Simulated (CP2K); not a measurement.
# Short convergence ladders for Pt (Fm-3m, 1 atom in the cell)

```
Pt
1.0
    2.76354     0.00000     0.00000
    1.38177     2.39330     0.00000
    1.38177     0.79777     2.25642
Pt
1
Direct
  0.00000   0.00000   0.00000
```

Base method: PBEsol, GPW, DZVP-MOLOPT-SR-GTH basis, GTH-PBE potentials (GTH_POTENTIALS) (CP2K).

Base settings: CUTOFF = 500 Ry; REL_CUTOFF = 50 Ry; SMEAR/METHOD = GAUSSIAN; SIGMA = 0.1 eV; KPOINTS/SCHEME = MONKHORST-PACK 7 7 7; XC_FUNCTIONAL = PBE:PBESOL; Pt/BASIS_SET = DZVP-MOLOPT-SR-GTH; Pt/POTENTIAL = GTH-PBE-q18; METHOD = GPW; EPS_DEFAULT = 1e-10.

**The k-point mesh**

Moved along: GAMMA_CENTERED.

The second cell is the first with its lattice scaled by 0.98.

Only quantities that move along the ladder and can be compared are tabulated.

```tsv
KPOINTS/SCHEME	free energy less the last step's (meV/atom)	energy of the compressed cell less the first (meV/atom)	pressure (GPa)
MONKHORST-PACK 2 2 2	4733.47	507.17	75.42
MONKHORST-PACK 4 4 4	-106.77	71.48	2.40
MONKHORST-PACK 6 6 6	-108.62	61.32	0.83
MONKHORST-PACK 7 7 7	56.26	87.09	5.42
MONKHORST-PACK 9 9 9	-18.30	74.97	3.19
MONKHORST-PACK 11 11 11	0.00	75.14	3.22
```

Coarsest KPOINTS/SCHEME that holds the energy of the compressed cell less the first within 0.5 meV/atom of the last step, with all finer ones: MONKHORST-PACK 9 9 9; the step before is off by 12 meV/atom.

Coarsest KPOINTS/SCHEME that holds the free energy within 5 meV/atom: not settled: the last two steps still differ by 18 meV/atom, over half the tolerance, so the ladder does not show it.

Coarsest KPOINTS/SCHEME that holds the pressure within 0.2 GPa of the last step, with all finer ones: MONKHORST-PACK 9 9 9; the step before is off by 2.2 GPa.

**The k-point mesh at a smearing width of 0.02 eV**

In this ladder: SIGMA = 0.02 eV. Moved along: GAMMA_CENTERED.

Only quantities that move along the ladder and can be compared are tabulated.

```tsv
KPOINTS/SCHEME	free energy less the last step's (meV/atom)	pressure (GPa)
MONKHORST-PACK 5 5 5	311.06	8.80
MONKHORST-PACK 6 6 6	-126.98	0.79
MONKHORST-PACK 7 7 7	43.64	5.44
MONKHORST-PACK 9 9 9	-37.60	3.12
MONKHORST-PACK 11 11 11	-16.31	3.11
MONKHORST-PACK 13 13 13	0.00	3.34
```

Coarsest KPOINTS/SCHEME that holds the free energy within 5 meV/atom: not settled: the last two steps still differ by 16 meV/atom, over half the tolerance, so the ladder does not show it.

Coarsest KPOINTS/SCHEME that holds the pressure within 1 GPa of the last step, with all finer ones: MONKHORST-PACK 9 9 9; the step before is off by 2.1 GPa.

**The k-point mesh at a smearing width of 0.3 eV**

In this ladder: SIGMA = 0.3 eV. Moved along: GAMMA_CENTERED.

Only quantities that move along the ladder and can be compared are tabulated.

```tsv
KPOINTS/SCHEME	free energy less the last step's (meV/atom)	pressure (GPa)
MONKHORST-PACK 5 5 5	281.65	9.53
MONKHORST-PACK 6 6 6	-110.19	1.30
MONKHORST-PACK 7 7 7	36.96	5.58
MONKHORST-PACK 11 11 11	-12.86	3.76
MONKHORST-PACK 13 13 13	0.00	4.00
```

Coarsest KPOINTS/SCHEME that holds the free energy within 5 meV/atom: not settled: the last two steps still differ by 13 meV/atom, over half the tolerance, so the ladder does not show it.

Coarsest KPOINTS/SCHEME that holds the pressure within 0.5 GPa of the last step, with all finer ones: MONKHORST-PACK 11 11 11; the step before is off by 1.6 GPa.

On the base run: the starting cell has typed, rounded lattice constants, without a prior relaxation at this level. Its lattice was rescaled by up to half a per cent. Spin polarisation is off. Values carry the incompleteness of an atom-centred basis. The potentials were made for another functional than the one used. In the base run, with a pressure of about 5 GPa the cell is away from its equilibrium volume at this level.
